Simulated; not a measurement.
**A constructed model of the (0001) surface of hcp Co, ferromagnetic, a pseudomorphic layer of Rh in the other hollow (bottom of the slab: a bare face, its two planes held)**

These are PBE (plane waves to 420 eV, PAW) values and carry that method's errors.

Slab: 7 atoms, 12.5 Å thick at the start with caps and adatoms (thin: gaps and levels are the slab's own); k 17x17x1, smearing 0.1 eV, dipole-corrected; 2 atoms held, the rest relaxed; start symmetry kept, larger cells not searched; spin-polarised, ending with about 10.5 μB a cell; orders that need a larger cell were not tried, no spin-orbit, no U. In PBE it lies 0.03 eV a 1x1 cell over the lowest computed structure of the same composition (a pseudomorphic layer of Rh in the host's stacking).

```
Item                                           Result
-----------------------------  ----------------------
work function of the top face                 5.24 eV
energy released by relaxation                 0.14 eV
magnetic moment of the cell                  10.49 μB
cost                           roughly 4 core-minutes
```
